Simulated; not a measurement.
Take BN in the zinc blende structure (space group F-43m, No. 216; a = 3.605 Å) as the base. Axes: x, y, z lie along the cube axes.

The change: biaxial strain +1.84 %, plane normal [001], relaxed out of plane (Cartesian); in-plane vectors clamped, the third vector and the atoms free.

Levels (PAW, earlier PAW set): PBEsol (420 eV, spin-orbit coupling left out); HSE06 (420 eV, without spin-orbit coupling).

The geometry is relaxed with PBEsol.

| Quantity | Result |
|---|---|
| PBEsol lowest conduction level above the VBM at special points | M 3.80 eV; X 4.25 eV; S₀ 6.03 eV; Γ 8.39 eV |

Task: What does HSE06 give at this geometry for the lowest conduction level above the VBM at special points?

Result: The lowest conduction level above the VBM at special points goes from M 3.80 eV; X 4.25 eV; S₀ 6.03 eV; Γ 8.39 eV to M 5.28 eV; X 5.75 eV; S₀ 7.61 eV; Γ 10.17 eV.

Single points use the geometry relaxed with PBEsol. The hybrid gap comes from the SCF mesh plus the semilocal run's edge points and a few special points and is an upper bound. The levels and masses belong to the bands next to the band gap. No phonon test of stability was made. Labels are those of the standard path for the cell's own space group.
